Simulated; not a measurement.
Reference: WO3 (Pm-3m), PBEsol with spin-orbit coupling, rigid bands (plane waves, PAW); axes and stresses refer to this cell.

```yaml
crystal:
  lattice:
    - [3.79934, 0.00000, 0.00000]
    - [0.00000, 3.79934, 0.00000]
    - [0.00000, 0.00000, 3.79934]
  atoms:
    - { symbol: W, position: [0.00000, 0.00000, 0.00000] }
    - { symbol: O, position: [0.00000, 0.00000, 0.50000] }
    - { symbol: O, position: [0.50000, 0.00000, 0.00000] }
    - { symbol: O, position: [0.00000, 0.50000, 0.00000] }
```

* **electron conductivity mass**: 0.26 mₑ
* **Seebeck coefficient, n-type 1e19 cm⁻³**: -218 μV/K
* **Seebeck coefficient, p-type 1e19 cm⁻³**: 570 μV/K

```csv
Change,electron conductivity mass,"Seebeck coefficient, n-type 1e19 cm⁻³","Seebeck coefficient, p-type 1e19 cm⁻³"
biaxial stress xx = yy = 1 GPa (compression positive),0.26 mₑ,?,570 μV/K
uniaxial stress along [110] of -1 GPa (compression positive),?,-218 μV/K,570 μV/K
uniaxial stress along [110] of 1 GPa (compression positive),0.26 mₑ,-218 μV/K,570 μV/K
uniaxial stress along [110] of 2 GPa (compression positive),?,-218 μV/K,?
uniaxial stress along [111] of -1 GPa (compression positive),0.26 mₑ,-218 μV/K,570 μV/K
uniaxial stress along [111] of -2 GPa (compression positive),0.27 mₑ,-218 μV/K,570 μV/K
```

Q: Fill in the missing entries.

A: 
- biaxial stress xx = yy = 1 GPa (compression positive), Seebeck coefficient, n-type 1e19 cm⁻³: -218 μV/K
- uniaxial stress along [110] of -1 GPa (compression positive), electron conductivity mass: 0.26 mₑ
- uniaxial stress along [110] of 2 GPa (compression positive), electron conductivity mass: 0.27 mₑ
- uniaxial stress along [110] of 2 GPa (compression positive), Seebeck coefficient, p-type 1e19 cm⁻³: 570 μV/K

Masses are for dilute carriers at 300 K, harmonic means over directions unless an axis is named. Seebeck coefficients are for the stated density at 300 K, with one relaxation time for all states and whether or not that doping can be reached. Stresses and pressures are the targets of the relaxation.  The structure type is held under load, also where the real crystal would transform.

WO3 (Pm-3m) is not the form stable at room temperature and pressure; it is a metastable, high-pressure, high- or low-temperature or hypothetical form.
